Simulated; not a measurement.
Relaxation of the outer planes of the (0001) surface of hexagonal La2O3 in its 1x1 cell (cut with top plane O, bottom plane O), outermost plane spacing 0.66 Å in the ideal cut.

These are PBE (plane waves to 420 eV, PAW) values and carry that method's errors.

Set-up: 10 atoms, La4O6, 10.6 Å thick at the start; mesh 8x8x1; 0.025 eV smearing; dipole correction on; all atoms relaxed; held to the start's symmetry, so lower structures may exist; no spin, no spin-orbit, no U.

```
plane  atoms  bulk spacing to the next (Å)  relaxed spacing (Å)  change (%)  rumpling (Å)
-----  -----  ----------------------------  -------------------  ----------  ------------
1          O                         0.664                0.617        -7.0          0.00
2         La                         1.531                1.536         0.4          0.00
```
